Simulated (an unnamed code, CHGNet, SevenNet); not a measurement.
**How the equilibrium lattice constant a of Cs2O (R-3m, No. 166) moves with the method**

No measured value is used here.

```json
[
 {"level (code)": "CHGNet 0.3.0", "value (Å)": "4.273"},
 {"level (code)": "SevenNet-0", "value (Å)": "4.389"},
 {"level (code)": "SevenNet-l3i5", "value (Å)": "4.272"},
 {"level (code)": "LDA (unnamed code)", "value (Å)": "4.005"},
 {"level (code)": "PBE-D3(BJ) (unnamed code)", "value (Å)": "?"}
]
```

Question: What belongs in the gaps?

Answer: 
- PBE-D3(BJ) (unnamed code), value (Å): 4.184

CHGNet 0.3.0, SevenNet-0: the cell has another shape than the first-principles one, perhaps another minimum in the same group. CHGNet 0.3.0: the cell moved over 20 % in volume from its start. The unnamed code's density-functional and Hartree–Fock values are scalar-relativistic unless marked +SOC, with PAW data made under PBE.

Machine-learned potentials (CHGNet 0.3.0, SevenNet-0, SevenNet-l3i5) are trained on DFT data: a solid inside that data is no test of them.
